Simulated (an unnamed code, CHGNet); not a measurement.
Mo (bcc), {112} plane, cut in the gap of 1.29 Å, slip along 1/2<111>

One fault in a tilted periodic cell of 12 layers (15.486 Å high, held); atoms relax along the normal alone, which with the held height raises the peaks somewhat. Slip vector 2.738 Å long. Levels: PBE (unnamed code, plane waves, PAW) and the machine-learned potential CHGNet 0.3.0.

No spin-orbit coupling.

```
fraction of slip  CHGNet γ (mJ/m²)  PBE γ (mJ/m²)
----------------  ----------------  -------------
0.000                            0              0
0.083                           64            179
0.167                          223            571
0.250                          402            928
0.333                          536            ___
0.417                          627            ___
0.500                          670           1450
0.583                          653            ___
0.667                          571            ___
0.750                          424           1100
0.833                          233            642
0.917                           66            192
```

Task: Complete the blanks.

Result: 
- 0.333, PBE γ (mJ/m²): 1170
- 0.417, PBE γ (mJ/m²): 1320
- 0.583, PBE γ (mJ/m²): 1490
- 0.667, PBE γ (mJ/m²): 1380

At the PBE peak CHGNet gives 44 % of the PBE energy.
